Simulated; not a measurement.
**(Si,Sn): SnSi**

A 16-atom cell of (Si,Sn) started in the diamond structure, site fractions Si 0.500, Sn 0.500, short-range order 0.00 in the first shell of the mixed sites (0 is random, a negative value favours unlike neighbours), space group Cm at the end.

The mixing enthalpy is taken against the end members in the diamond type, relaxed in the same cell and mesh.

The numbers are results of PBE (plane waves to 420 eV, PAW), not measurements. Spin–orbit coupling is left out. Its k-point mesh 4×4×4, Fermi–Dirac width 0.01 eV.

The volume per atom is 27.79 Å³ and the Si–Sn bonds is 2.634 Å on average, from 2.580 to 2.682 (16). The Si–Si bonds is 2.474 Å on average, from 2.441 to 2.504 (8). The Sn–Sn bonds comes out as 2.774 Å on average, from 2.749 to 2.801 (8) and the mixing enthalpy per site of the mixed sublattice is 176 meV. The departure of the mean lattice parameter from Vegard's line comes out as under 0.15 %, inside the noise of the relaxations. The PBE gap over the mesh and listed points off it is closed or nearly so.

```xyz
16
Lattice="0.0369 6.0391 6.1001 6.0391 0.0369 6.1001 6.0733 6.0733 0.0026" Properties=species:S:1:pos:R:3 pbc="T T T"
Si    -0.0064     0.0072    -0.1347
Si     2.9485     3.1232    -0.0743
Si     3.0239     0.0229     3.1967
Sn     6.0520     3.0510     3.2002
Sn     0.1045     3.1055     3.1427
Sn     2.9712     5.9723     3.1393
Si     3.0451     3.0316     5.9654
Si     6.1612     5.9865     6.0258
Sn     1.5750     1.4621     1.4587
Sn     4.5582     4.5541     1.3689
Si     4.4615     1.4604     4.6257
Si     7.6477     4.6466     4.6283
Si     1.5364     4.5375     4.7416
Sn     4.5754     7.5765     4.7020
Sn     4.5001     4.6130     7.5588
Sn     7.5921     7.5962     7.4691
```
